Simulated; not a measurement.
## A short convergence ladder for KF (I4mm, 2 atoms in the cell)

```
KF
1.0
    0.00000     2.68838     2.68838
    2.68838     0.00000     2.68838
    2.68838     2.68838     0.00000
K F
1 1
Cartesian
  0.00000   0.00000   0.05000
  2.68838   2.68838   2.68838
```

Base method: PBE (plane waves, PAW).

Base settings: basis.ecutwfc = 30.9 Ry; kpoints.mp_grid.grid = 8 8 8; hamiltonian.xc = pbe; hamiltonian.pseudopotentials = {kind: paw} (the program's default PAW files); scf.occupations.method = fermi_dirac; scf.occupations.width = 0.0037 Ry.

**The width of Fermi-Dirac smearing**

The mesh stays at the base's, so the ladder's end is converged at best in this setting alone.

Only quantities that move along the ladder and can be compared are tabulated.

```tsv
scf.occupations.width	free energy less the last step's (meV/atom)	pressure (GPa)	gap on the mesh (eV)
0.0735 Ry	-50.76	1.81	6.185
0.0367 Ry	-0.47	0.81	6.088
0.0147 Ry	0.00	0.79	6.086
0.0073 Ry	0.00	0.79	6.086
0.0015 Ry	0.00	0.79	6.086
```

Widest scf.occupations.width that holds the free energy within 1 meV/atom of the last step, with all finer ones: 0.0367 Ry; the step before is off by 51 meV/atom.

Widest scf.occupations.width that holds the pressure within 0.1 GPa of the last step, with all finer ones: 0.0367 Ry; the step before is off by 1.0 GPa.

Widest scf.occupations.width that holds the gap on the mesh within 0.02 eV of the last step, with all finer ones: 0.0367 Ry; the step before is off by 0.099 eV.

On the base run: the starting cell has typed, rounded lattice constants, without a prior relaxation at this level. Its lattice was rescaled by up to half a per cent. One atom was moved a little off its site on purpose. The program's pressure includes its estimate of the finite-basis (Pulay) stress.

Keys are those of the program.
